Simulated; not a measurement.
The starting structures come from a database of crystals and need not be the phases stable at ambient conditions.

 Where the default PAW files enter, the runs use the earlier of the program's two default sets.

Data:

```yaml
crystal:
  lattice:
    - [3.14528, 0.00000, 0.00000]
    - [0.00000, 5.09689, 0.00000]
    - [1.57264, 0.00000, 2.72389]
  atoms:
    - { symbol: Al, position: [0.00000, 0.00074, 0.00000] }
    - { symbol: Ga, position: [0.66667, 0.50283, 0.66667] }
    - { symbol: N, position: [0.66667, 0.88820, 0.66667] }
    - { symbol: N, position: [0.00000, 0.37184, 0.00000] }
```

Space group of this cell: P3m1. The cell is taken as given.

The numbers are results of r2SCAN (plane waves, PAW), not measurements.

The current runs along the normal of the first two printed vectors; no spin-orbit coupling. Scaled by the factor s: the length along the current (ions clamped). Meshes 12×6×12 and 10×6 across the current in all rows.

| s | mean pressure (GPa) | slowest mid-gap decay constant κ (1/Å) |
|---|---|---|
| 0.97 | 6.4 | ? |
| 1.00 | -0.4 | 0.222 |
| 1.03 | -5.9 | 0.210 |

Q: Take the slope of the slowest mid-gap decay constant κ against ln s from the two given rows, extrapolate to s = 0.97, and say what the run there gives.

A: Slope = (0.210 − 0.222) / ln 1.03 = -0.406 1/Å. The line gives 0.222 + (-0.406) × ln 0.97 = 0.234 1/Å. The run gives 0.235 1/Å, close to the line.
